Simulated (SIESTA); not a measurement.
A self-consistent single point of BaZrO3 (Pm-3m, 5 atoms in the cell) with SIESTA.

Level of theory: GGA PBEsol+U, numerical atomic orbitals DZP, PseudoDojo PBEsol standard norm-conserving potentials (rewritten from UPF to PSML) in SIESTA 5.4.2.

```
CELL_PARAMETERS angstrom
      4.21239     0.00000     0.00000
      0.00000     4.21239     0.00000
      0.00000     0.00000     4.21239
ATOMIC_POSITIONS crystal
  Ba 0.00000 0.00000 0.00000
  Zr 0.50000 0.50000 0.50000
  O  0.50000 0.00000 0.50000
  O  0.00000 0.50000 0.50000
  O  0.50000 0.50000 0.00000
```

Reference input (self-consistent single point, DFT, GGA PBEsol, numerical atomic orbitals DZP, PseudoDojo PBEsol standard norm-conserving potentials (rewritten from UPF to PSML)): XC.functional = GGA; XC.authors = PBEsol; potentials = PseudoDojo PBEsol standard; PAO.BasisSize = DZP; PAO.EnergyShift = 0.005 Ry; MeshCutoff = 300 Ry; kgrid.MonkhorstPack = 8 8 8; OccupationFunction = FD; ElectronicTemperature = 0.05 eV; MaxSCFIterations = 150; SCF.Mixer.Method = Pulay; SCF.Mixer.Weight = 0.1. This run's input differs from it in these lines:

```diff
@@ -38,2 +38,11 @@
 ElectronicTemperature        0.05 eV
+DFTU.ProjectorGenerationMethod 2
+DFTU.CutoffNorm              0.9
+DFTU.FirstIteration          true
+%block DFTU.proj
+  Zr 1
+  n=4 2
+  4.00 0.00
+  0.00 0.00
+%endblock DFTU.proj
```

The program printed (abridged):

```
        iscf     Eharris(eV)        E_KS(eV)     FreeEng(eV)     dDmax    Ef(eV) dHmax(eV)
   scf:    1    -3443.314839    -3477.753644    -3477.753644  1.269205 -6.038894 10.607680
   scf:    2    -3486.773152    -3482.573184    -3482.573184  0.292439 -6.751026  7.492340
   scf:    3    -3488.632416    -3487.935603    -3487.935603  1.005544 -6.117107  0.871524
   scf:    4    -3487.926850    -3487.945954    -3487.945954  0.136738 -6.832047  0.812205
   scf:    5    -3488.008866    -3488.004507    -3488.004507  0.129212 -5.722688  0.307969
   scf:    6    -3487.943159    -3487.985597    -3487.985597  0.070402 -5.684667  0.621987
   [... lines left out ...]
hubbard_term: recalculating local occupations   16
hubbard_term: maximum change in local occup.    0.000012
   scf:   24    -3487.752703    -3487.752702    -3487.752702  0.000013 -5.365117  0.027770
hubbard_term: recalculating local occupations   17
hubbard_term: maximum change in local occup.    0.000567
   scf:   25    -3487.749673    -3487.749638    -3487.749638  0.002078 -5.350724  0.000120
hubbard_term: recalculating local occupations   18
hubbard_term: maximum change in local occup.    0.000565
   scf:   26    -3487.749646    -3487.749646    -3487.749646  0.000046 -5.350923  0.000040
SCF Convergence by DM+H criterion
max |DM_out - DM_in|         :     0.0000461485
max |H_out - H_in|      (eV) :     0.0000398792
DFT+U population converged by dTol_pop criteria:
max |pop(DFT+U)_i - pop(DFT+U)_j|:     0.0005646985
SCF cycle converged after 26 iterations

Using DM_out to compute the final energy and forces
hubbard_term: recalculating local occupations   19
hubbard_term: maximum change in local occup.    0.000565
hubbard_term: recalculating Hamiltonian and forces

siesta: E_KS(eV) =            -3487.7528

siesta: E_KS - E_eggbox =     -3487.7528

siesta: Atomic forces (eV/Ang):
     1   -0.000000   -0.000000   -0.000000
     2   -0.000000   -0.000000    0.000000
     3   -0.000000    0.000000   -0.000000
     4    0.000000   -0.000000   -0.000000
     5   -0.000000   -0.000000    0.000000
   [... lines left out ...]
siesta: FreeEng =     -3487.752817
   [... lines left out ...]
siesta:    -0.023840   -0.000000   -0.000000
siesta:    -0.000000   -0.023840   -0.000000
siesta:    -0.000000   -0.000000   -0.023840

siesta: Cell volume =         74.745615 Ang**3

siesta: Pressure (static):
siesta:                Solid            Molecule  Units
siesta:           0.00025965          0.00025965  Ry/Bohr**3
siesta:           0.02383999          0.02383999  eV/Ang**3
siesta:          38.19586941         38.19586943  kBar
```

The run converged in 26 iterations. Against the reference run the pressure goes from 0.75 to 3.82 GPa and the gap on the mesh goes from 3.045 to 3.789 eV.

The starting cell comes from a database of computed structures (which also holds hypothetical and non-ambient phases and stackings), without a prior relaxation at this level. Spin polarisation is off. The U value is a test value, and with U on an open shell several self-consistent states can exist. Values carry the incompleteness of an atom-centred basis. The basis of the alkali or alkaline-earth atoms may lack their empty d shell, which can raise the gap. With a pressure of about 4 GPa the cell is away from its equilibrium volume at this level.

Cost on one core of a shared machine: roughly 2 min.
